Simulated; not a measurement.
Subject: the formation energy of Cs3Sb (Fm-3m) from the elements. Reaction: Sb (R-3m) + 3 Cs (bcc) → Cs3Sb (Fm-3m). Negative: the products are lower in energy. The value is per atom of the solid.

Cs3Sb (Fm-3m), 4 atoms in the cell; this is a cell from a database of computed structures that this text hasn't matched to a measured one, k-point mesh 10×10×10 on the run's own vectors.
```
CELL_PARAMETERS angstrom
      0.00000     4.56047     4.56047
      4.56047     0.00000     4.56047
      4.56047     4.56047     0.00000
ATOMIC_POSITIONS crystal
  Cs 0.25000 0.25000 0.25000
  Cs 0.75000 0.75000 0.75000
  Cs 0.50000 0.50000 0.50000
  Sb 0.00000 0.00000 0.00000
```

Sb (R-3m), 2 atoms in the cell, k-point mesh 10×10×10 on the run's own vectors. Conventional cell: a = b = 4.324 Å, c = 11.050 Å, α = β = 90.00°, γ = 120.00°.

Cs (bcc, Im-3m), 1 atom in the cell, k-point mesh 14×14×14 on the run's own vectors. Conventional cell: a = 6.040 Å, b = 6.040 Å, c = 6.040 Å, α = 90.00°, β = 90.00°, γ = 90.00°.

Plane-wave PAW calculations with the program, its default PAW set, cutoff 500 eV. The structures are at rest with PBE+D3(BJ); other levels are single points on them. Neutral cells; Fermi-Dirac smearing of at most 0.10 eV in the solids, energies taken to zero width. The lattices are those relaxed with PBE+D3(BJ), so at other levels the solids can be strained. A dispersion term (D3(BJ), or D4 for r2SCAN) was computed beside these levels and is taken off wherever the name lacks it. Static lattices, no vibrational contributions. The runs are scalar-relativistic, without spin-orbit coupling.

**Question.** What is the computed value (r2SCAN)?

**Answer.** -0.53 eV/atom, for Sb (R-3m) + 3 Cs (bcc) → Cs3Sb (Fm-3m).
